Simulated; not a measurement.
Consider Mo in the bcc (W type) structure (space group Im-3m, No. 229; a = 3.161 Å).

Now apply this change: cell and atoms relaxed at P = 15 GPa.

Levels (PAW): PBE (420 eV, spin-orbit coupling left out); PBE+SOC (420 eV, noncollinear with spin-orbit coupling).

The geometry is relaxed with PBE.

```
Property         Value
------------  --------
PBE pressure  15.0 GPa
```

**Question.** How does going to PBE+SOC change the pressure?

**Answer.** The pressure hardly moves (15.0 GPa against 15.1 GPa).

The other levels were not relaxed again; they use the same geometry. The spin-orbit shifts are approximate. Relaxations keep the symmetry of their start, so a distortion to a lower symmetry or another phase is not found. Real molybdenum is still bcc at this pressure.
